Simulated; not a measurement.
The reference is Sn (space group I4_1/amd, No. 141; a = 5.9471 Å, c = 3.2122 Å).

(Cell as relaxed with PBE.)

Levels (PAW, earlier PAW set): PBE (420 eV, no SOC); r2SCAN (500 eV, without spin-orbit coupling).

Each level relaxes its own structure.

```csv
base,PBE,r2SCAN
volume per atom,28.40 Å³,27.60 Å³
lattice parameter a,5.947 Å,5.888 Å
band gap,zero,zero
```

Perturbation: cell and atoms relaxed at a pressure of 7 GPa.

```tsv
quantity	PBE	r2SCAN
c/a ratio	0.539	0.542
shortest interatomic distance	2.968 Å	2.946 Å
band gap	zero	zero
```

PBE's c/a ratio lies 0.003 below r2SCAN's; PBE's shortest interatomic distance lies 0.022 Å above r2SCAN's (0.8 %); the two agree on the band gap. Neither level is exact; r2SCAN is the comparison here, not a measurement.

Load acts through the strain it causes; cell and atoms are relaxed under it. Whether these cells are dynamically stable was not tested. Competing high-pressure phases were not computed.
